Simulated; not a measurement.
The parent structure is RuSi (space group P2_13, No. 198; a = 4.736 Å). Axes: x, y, z lie along the cube axes.

Method: Kohn–Sham DFT with the PBE functional, run with PAW and 420 eV plane waves, scalar-relativistic without spin-orbit coupling.

Strains are applied to the cell and any free atomic positions relax; under biaxial strain the out-of-plane vector relaxes too; under stress the whole cell relaxes.

One change was made to it. Results:

```json
[
 {"quantity": "band gap", "base": "0.23 eV", "after": "zero"},
 {"quantity": "shortest interatomic distance", "base": "2.392 Å", "after": "2.383 Å"},
 {"quantity": "energy relative to the base (free energy F)", "base": "0 meV/atom", "after": "+12 meV/atom"}
]
```

Which change produced these results?
A) biaxial strain +0.44 %, plane normal [110], relaxed out of plane
B) biaxial strain −4.80 %, plane normal [001], relaxed out of plane
C) biaxial strain +1.16 %, plane normal [111], relaxed out of plane
D) uniaxial stress, 8 GPa compression along x

D, uniaxial stress, 8 GPa compression along x. For comparison, the energy relative to the base in the other runs: biaxial strain +1.16 %, plane normal [111], relaxed out of plane gives +4.7 meV/atom; biaxial strain −4.80 %, plane normal [001], relaxed out of plane gives +59 meV/atom; biaxial strain +0.44 %, plane normal [110], relaxed out of plane gives +0.6 meV/atom.

Beyond what the load breaks, stability against distortions was not tested. All final runs are without spin polarisation. The zero or small gap of RuSi can change with the level of theory.
